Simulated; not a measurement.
For MoSe2 (P6₃/mmc, No. 194, 6 atoms in the cell; start mp-1018807; trigonal-prismatic layers stacked with Mo directly above Mo, the 2Ha polytype, not the usual 2H-MoSe2 with Mo above Se), LDA (plane waves, PAW) gives:

- equilibrium lattice constant a = 3.254 Å
- c axis length = 12.950 Å

Q: What does PBE-D4 (plane waves, PAW) give for the same quantities?

A: 
- lattice constant a: 3.288 Å (rises by 1.0 %)
- lattice parameter c: 12.911 Å (decreases by 0.3 %)

Changes are worked out from the printed values.

Unless a cell is named, each level is at its own relaxed cell (LDA 19.79, PBE-D4 20.15 Å³/atom).

The crystal itself was run without spin with LDA, PBE-D4; a magnetic state was not tried in these runs.

Caveats: the relaxation could not lower the start's symmetry, so the cell can be a saddle point above a distorted one (LDA, PBE-D4). The program's density-functional and Hartree–Fock values are scalar-relativistic unless marked +SOC, with PAW data made under PBE.

A start named mp-… is a Materials Project structure, which need not be a measured phase.
